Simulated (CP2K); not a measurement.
CP2K run on InAs (P1, 2 atoms in the cell): self-consistent single point.

Method: PBEsol, GPW, DZVP-MOLOPT-SR-GTH basis, GTH-PBE potentials (GTH_POTENTIALS) in CP2K.

```yaml
crystal:
  lattice:
    - [4.31839, 0.00000, 0.00000]
    - [2.15919, 3.73983, 0.00000]
    - [2.15919, 1.24661, 3.52595]
  atoms:
    - { symbol: In, position: [0.75188, 0.75550, 0.74800] }
    - { symbol: As, position: [0.99812, 0.99450, 0.00200] }
```

Reference input (self-consistent single point, DFT PBE, GPW, DZVP-MOLOPT-SR-GTH basis, GTH-PBE potentials (GTH_POTENTIALS)): CUTOFF = 500 Ry; REL_CUTOFF = 40 Ry; SMEAR/METHOD = GAUSSIAN; SIGMA = 0.1 eV; KPOINTS/SCHEME = MONKHORST-PACK 6 6 6; GAMMA_CENTERED = T; XC_FUNCTIONAL = PBE; In/BASIS_SET = DZVP-MOLOPT-SR-GTH; In/POTENTIAL = GTH-PBE-q13; As/BASIS_SET = DZVP-MOLOPT-SR-GTH; As/POTENTIAL = GTH-PBE-q5; METHOD = GPW. This run's input differs from it in these lines:

```diff
@@ -44,3 +44,6 @@
     &XC
-      &XC_FUNCTIONAL PBE
+      &XC_FUNCTIONAL
+        &PBE
+          PARAMETRIZATION PBESOL
+        &END PBE
       &END XC_FUNCTIONAL
```

Log, with long lists cut:

```
 SCF WAVEFUNCTION OPTIMIZATION

  Step     Update method      Time    Convergence         Total energy    Change
     1 NoMix/Diag. 0.30E+00      -     1.15841831       -62.6026340797 -6.26E+01
     2 Broy./Diag. 0.30E+00      -     0.06135084       -62.7150749674 -1.12E-01
     3 Broy./Diag. 0.30E+00      -     0.13464630       -62.5736816451  1.41E-01
     4 Broy./Diag. 0.30E+00      -     0.00664884       -62.5168653144  5.68E-02
     5 Broy./Diag. 0.30E+00      -     0.00317322       -62.5318928756 -1.50E-02
     6 Broy./Diag. 0.30E+00      -     0.00230700       -62.5297730534  2.12E-03
   [... 5 lines left out ...]
    12 Broy./Diag. 0.30E+00      -     0.00000230       -62.5327738662  6.03E-06
    13 Broy./Diag. 0.30E+00      -     0.00000153       -62.5327707900  3.08E-06
    14 Broy./Diag. 0.30E+00      -     0.00000026       -62.5327691684  1.62E-06
    15 Broy./Diag. 0.30E+00      -     0.00000003       -62.5327691616  6.76E-09
  *** SCF run converged in    15 steps ***

  Overlap energy of the core charge distribution:               0.00000000099220
  Self energy of the core charge distribution:               -103.51323037769340
  Core Hamiltonian energy:                                     31.10132950718797
  Hartree energy:                                              18.78571137149308
  Exchange-correlation energy:                                 -8.90656353918097
  Smearing free energy correction:                             -0.00001612442992
  Fermi energy:                                                 0.15385814700117

  Total energy:                                               -62.53276916163629
  Total energy (extrapolated to sigma->0):                    -62.53276109942133

                     Mulliken Population Analysis

   [... lines left out ...]

 STRESS| Analytical stress tensor [bar]
 STRESS|                        x                   y                   z
 STRESS|      x        1.47553364961E+04   6.10073666795E+03   4.60917083836E+03
 STRESS|      y        6.10073666795E+03   1.50730208568E+03   4.77731826879E+03
 STRESS|      z        4.60917083836E+03   4.77731826879E+03   1.32760075642E+04
 STRESS| 1/3 Trace                                             9.84621538200E+03
```

The run converged in 15 iterations. Against the reference run the pressure goes from 2.86 to 0.98 GPa and the largest force moves little (0.379 to 0.376 eV/Å).

The starting cell comes from a database of computed structures (which also holds hypothetical and non-ambient phases and stackings), without a prior relaxation at this level. Its atoms were displaced at random from the sites of space group no. 216. Values carry the incompleteness of an atom-centred basis. The potentials were made for another functional than the one used. The run gives no clean gap (levels at the Fermi energy touch, overlap or are partly filled at this smearing), which alone does not show that the compound is a metal.
